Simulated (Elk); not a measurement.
Elk run on LaMnAlNi3 (P-6m2, 6 atoms in the cell): self-consistent single point.

Computed with PBEsol, all-electron FP-LAPW, Elk's shipped species files, default APW+lo basis (Elk).

The change in words: lattice scaled by 0.98. Reference geometry:
```yaml
crystal:
  lattice:
    - [5.23543, 0.00000, 0.00000]
    - [-2.61772, 4.53402, 0.00000]
    - [0.00000, 0.00000, 3.92715]
  atoms:
    - { symbol: La, position: [0.00000, 0.00000, 0.00000] }
    - { symbol: Mn, position: [0.66667, 0.33333, 0.00000], spin: 4.0 }
    - { symbol: Al, position: [0.33333, 0.66667, 0.00000] }
    - { symbol: Ni, position: [0.50051, 0.00102, 0.50000] }
    - { symbol: Ni, position: [0.50051, 0.49949, 0.50000] }
    - { symbol: Ni, position: [0.99898, 0.49949, 0.50000] }
```
(The spins are starting values, not results.)

Reference input (self-consistent single point, DFT, PBEsol, all-electron FP-LAPW, Elk's shipped species files, default APW+lo basis): xctype = 22; spinpol = true; rgkmax = 7; stype = 3; swidth = 0.00367493 Ha; ngridk = 5 5 5; reducebf = 0.7; nempty = 10 per atom. This run's input differs from it in these lines:

```diff
@@ -25,8 +25,8 @@
 scale
-  9.89352843
+  9.695657811
 
 avec
-    1.0000000000    0.0000000097    0.0000000000
-   -0.5000000084    0.8660253989    0.0000000000
-    0.0000000000    0.0000000000    0.7501103375
+    1.0000000000    0.0000000416    0.0000000000
+   -0.5000000360    0.8660253830    0.0000000000
+    0.0000000000    0.0000000000    0.7501103415
```

Output (repeated stretches shortened):

```
│ Self-consistent loop started │
│ Loop number : 1 │
 total energy                :     -14487.3833418
 total moment                :    3.100707429
│ Loop number : 2 │
 total energy                :     -14485.6460490
 total moment                :    3.113305665
RMS change in Kohn-Sham potential (target) :    1.004405493     (  0.1000000000E-05)
Absolute change in total energy (target)   :    1.737292789     (  0.1000000000E-03)
│ Loop number : 3 │
 total energy                :     -14488.6818198
 total moment                :    3.077602415
RMS change in Kohn-Sham potential (target) :    1.010648984     (  0.1000000000E-05)
   [... lines left out ...]
│ Loop number : 23 │
 total energy                :     -14453.1849683
 total moment                :   -3.385427224
RMS change in Kohn-Sham potential (target) :   0.1098039346E-05 (  0.1000000000E-05)
Absolute change in total energy (target)   :   0.2456603397E-05 (  0.1000000000E-03)
│ Loop number : 24 │
 total energy                :     -14453.1849838
 total moment                :   -3.385391308
RMS change in Kohn-Sham potential (target) :   0.9008103174E-06 (  0.1000000000E-05)
Absolute change in total energy (target)   :   0.1605806938E-04 (  0.1000000000E-03)
Convergence targets achieved

│ Loop number : 25 │

Energies :
 Fermi                       :     0.333228081080
 xc effective B-field        :    -0.161530189260
 external B-field            :      0.00000000000
 total energy                :     -14453.1849376
 (external B-field energy excluded from total)

Density of states at Fermi energy :    102.5087841
 (states/Hartree/unit cell)

Estimated indirect band gap :   0.3872697115E-03
 from k-point     13 to k-point     19
Estimated direct band gap   :   0.9999270810E-03
 at k-point     10

Charges :
 core                        :    96.00000000
 valence                     :    83.00000000
 interstitial                :    7.867579587
 muffin-tins (core leakage)
  species :    1 (La)
   atom    1                 :    54.76990716     (  0.2260199041E-03)
  species :    2 (Mn)
   [... lines left out ...]
  species :    2 (Mn)
   atom    1                 :   -2.872772481
  species :    3 (Al)
   atom    1                 :   0.3979452890E-01
  species :    4 (Ni)
   atom    1                 :  -0.2082656248
   atom    2                 :  -0.2082656248
   atom    3                 :  -0.2082656248
 total in muffin-tins        :   -3.420767362
 total moment                :   -3.385374343

│ Self-consistent loop stopped │
```

The run converged in 25 iterations. The count includes the last loop, which Elk runs after its targets are met. Against the reference run the size of the net moment goes from 0.60 to 0.56 μB/atom.

The starting cell comes from a database of computed structures (which also holds hypothetical and non-ambient phases and stackings), without a prior relaxation at this level. For this run, on top of that: lattice scaled by 0.98. Only Mn was given a starting moment. The small Ni moments came out parallel to it, and no other magnetic order was tried. Values depend on the basis (sphere radii, cutoffs, local orbitals), which need not be converged. The log's line on a gap gives a spacing of levels on this mesh, which the program prints for metals too.

Cost on one core of a shared machine: roughly 60 s.
